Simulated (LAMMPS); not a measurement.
MD of Ni (fcc) at zero pressure, 4000 atoms, as a liquid; each row is its own run.

Method: classical MD, pair style eam, the elements' _smf7.eam files (smf7); code LAMMPS.

```csv
T (K),volume (Å³/atom)
1210,12.053
1380,12.249
1560,12.450
1730,12.654
1900,12.863
2160,13.194
2250,13.312
2760,14.020
```

Q: Fit a straight line, y = a + b x, to these rows (x is the first column, y the second) and predict the run at x = 2420.

A: Least squares gives a = 10.490 and b = 0.001263. At x = 2420 the fit predicts 13.545 Å³/atom. The run itself gave 13.540 ± 0.003 Å³/atom, so the fit is 0.037 % high.

Caution (rows 1210; 1380; 1560; 1730): this liquid lies under the melting point of about 1810 K that EAM-type smf7 gives, so it is undercooled.
